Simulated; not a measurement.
**What biaxial strain −0.57 %, plane normal [110], relaxed out of plane does to W**

Consider W in the bcc (W type) structure (space group Im-3m, No. 229; a = 3.1838 Å; relaxed with 0.1 eV smearing). Axes: x, y, z lie along the cube axes.

Perturbation: compressive biaxial strain of 0.57 % in the plane normal to [110], as in epitaxy on a mismatched substrate; the out-of-plane cell vector and the atoms relax.

All numbers come from an electronic-structure code, PBE, PAW, cutoff 420 eV, no spin-orbit coupling. Settings: 29×29×29 k-points, 0.1 eV Fermi–Dirac smearing.

```tsv
quantity	base	changed	shift
space group	Im-3m (No. 229)	Fmmm (No. 69)	–
shortest interatomic distance	5.210 bohr	5.181 bohr	-0.0297 bohr
energy relative to the base (free energy F)	0 meV/atom	+1.8 meV/atom	+1.8 meV/atom
pressure (mean of the normal stresses, compression positive)	0.0 GPa	2.1 GPa	+2.1 GPa
band gap	zero	zero	–
out-of-plane strain	–	+0.48 %	–
mean in-plane stress (compression positive)	–	+3.1 GPa	–
```

Final structure (turned so that z lies along the plane normal):

```yaml
crystal:
  lattice:
    - [2.74153, 0.00000, 0.00000]
    - [-0.91384, 2.58474, 0.00000]
    - [0.91384, 1.29237, 2.26205]
  atoms:
    - { symbol: W, position: [0.00000, 0.00000, 0.00000] }
```

No phonon test of stability was made. The final runs are not spin-polarised.
